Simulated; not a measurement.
Zn on a Al site (surface) in a 2x2 cell of the 1x1 (0001) surface of corundum (cut with top plane Al)

Host crystal: corundum, with a band gap (PBE, scalar-relativistic without spin-orbit coupling).

Calculation: PBE (plane waves to 420 eV, PAW).

Slab: 80 atoms, 6.7 Å thick at the start (thin: gaps and levels are the slab's own); k 3x3x1, smearing 0.01 eV, dipole-corrected; 16 atoms held, the rest relaxed; symmetry of the start imposed; spin-polarised, ending with about 1.0 μB a cell, a value that depends on the mesh; orders that need a larger cell were not tried, no spin-orbit, no U. The slab shows no gap over 0.04 eV on its mesh.

```yaml
formation energy against fcc Al, hcp Zn: 497 kJ/mol
change_of_the_step_from_the_bottom_to_the_top_vacuum_level_against_the_clean_slab: -0.094 eV
energy_released_by_relaxation: 0.81 eV
largest_move_of_a_host_atom: 0.39 Å
```
